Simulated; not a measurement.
Reference: BeTe (P6_3mc), PBEsol, rigid bands (plane waves, PAW, scalar-relativistic); axes and stresses refer to this cell.

```
BeTe
1.0
    3.94758     0.00000     0.00000
   -1.97379     3.41870     0.00000
    0.00000     0.00000     6.51924
Be Te
2 2
Direct
  0.66667   0.33333   0.50076
  0.33333   0.66667   0.00076
  0.66667   0.33333   0.87424
  0.33333   0.66667   0.37424
```

- hole conductivity mass: 0.59 mₑ
- Seebeck coefficient, n-type 1e19 cm⁻³: -372 μV/K
- electron conductivity mass: 0.37 mₑ

Q: Change: functional r2SCAN on the same cell. What happens to hole conductivity mass, Seebeck coefficient, n-type 1e19 cm⁻³, electron conductivity mass?

A: hole conductivity mass moves little, to 0.58 mₑ; Seebeck coefficient, n-type 1e19 cm⁻³ moves little, to -363 μV/K; electron conductivity mass moves little, to 0.36 mₑ.

Masses are for dilute carriers at 300 K, harmonic means over directions unless an axis is named. Seebeck coefficients are for the stated density at 300 K, with one relaxation time for all states and whether or not that doping can be reached. Spin-orbit coupling is left out unless a row names it; without it the gap and masses of crystals with these elements can be far off. 

BeTe (P6_3mc) is not the form stable at room temperature and pressure; it is a metastable, high-pressure, high- or low-temperature or hypothetical form.
